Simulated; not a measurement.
Band offsets of ZnSe less BeTe at a (001) junction, both in the zinc blende type on the lattice of BeTe strained by +3 %, from a 6/6 superlattice relaxed at PBE. Its two interfaces are abrupt and unlike, one with Te–Zn bonds and one with Se–Be bonds, so the offsets belong to the pair and not to either interface alone. Every level ran on that geometry; hybrids on coarser meshes.

Levels used, each named beside its values: PBE (plane waves to 420 eV, PAW); r2SCAN (plane waves to 500 eV, PAW); HSE06 (plane waves to 420 eV, PAW); HSE06 with spin-orbit coupling (plane waves to 420 eV, PAW). Geometries and values that name no level are of the first. Values not marked SOC have no spin–orbit coupling. Its k-point mesh 6×6×1, Fermi–Dirac width 0.01 eV. HSE06 ran on meshes of its own (5×5×4, 4×4×1, 4×4×3); its edges and gaps are taken over the mesh and over extra points off it, mostly where PBE has its edges.

| level | valence offset (eV) | conduction offset (eV) | alignment |
|---|---|---|---|
| PBE | -0.51 | -1.24 | type II |
| r2SCAN | -0.60 | -1.11 | type II |
| HSE06 edges, PBE line-up | (withheld) | (withheld) | (withheld) |
| HSE06 | (withheld) | (withheld) | – |
| HSE06+SOC | (withheld) | (withheld) | (withheld) |

Problem. Some entries are withheld; supply them.

Solution. 
- HSE06 edges, PBE line-up, valence offset (eV): -0.69
- HSE06 edges, PBE line-up, conduction offset (eV): -0.99
- HSE06 edges, PBE line-up, alignment: type II
- HSE06, valence offset (eV): -0.73
- HSE06, conduction offset (eV): -1.03
- HSE06+SOC, valence offset (eV): -0.86
- HSE06+SOC, conduction offset (eV): -1.02
- HSE06+SOC, alignment: type II

Against the last row, PBE's valence offset differs by +0.35 eV and its conduction offset by -0.22 eV (PBE less that row).
